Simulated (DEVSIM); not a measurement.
Device: Ni/Ta2O5/p-InP capacitor, at 300 K.

Layer 1 from the left is Ta2O5, thickness (nm) 2.20. Layer 2 from the left is InP, thickness (nm) 7600, Na (cm⁻³) 6.7e15.

Metal gate on the left, work function 5.1 eV. Fixed charge at the semiconductor interface 0 cm⁻² (in units of +e); interface traps 3.2e10 cm⁻² eV⁻¹, uniform in energy, neutral level at 0.3 of the gap above the valence band.

Constants are typed, rounded textbook-type inputs, not results; the design itself was drawn at random and stands for no fabricated device. Values at 300 K.

Ta2O5: gap (eV) 4.4, affinity (eV) 3.3, permittivity 24. InP: gap (eV) 1.344, affinity (eV) 4.38, permittivity 12.5, Nc (cm⁻³) 5.7e17, Nv (cm⁻³) 1.1e19.

Simulated with DEVSIM: 1D Poisson equation in equilibrium, Boltzmann statistics, complete ionisation; no quantum confinement or tunnelling. Metal contacts follow the ideal Schottky-Mott rule: no Fermi-level pinning, no interface dipoles.

### Question
What does the simulation give for the threshold voltage (band bending 2φF), the flat-band voltage, the minimum of the low-frequency capacitance?

### Answer
threshold voltage (band bending 2φF) 0.61 V; flat-band voltage -0.43 V; minimum of the low-frequency capacitance 0.0311 μF/cm².
